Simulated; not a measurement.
The parent structure is CdSe in the zinc blende structure (space group F-43m, No. 216; a = 6.082 Å). Axes: x, y, z lie along the cube axes.

Method: PBEsol (PAW; 420 eV plane waves; no spin-orbit coupling).

Perturbation: compressive biaxial strain of 3.74 % in the plane normal to [111], as in epitaxy on a mismatched substrate; the out-of-plane cell vector and the atoms relax.

Problem. Estimate the effect on the ratio −ε⊥/ε∥.

Solution. The ratio −ε⊥/ε∥ is 0.92.

No phonon test of stability was made.
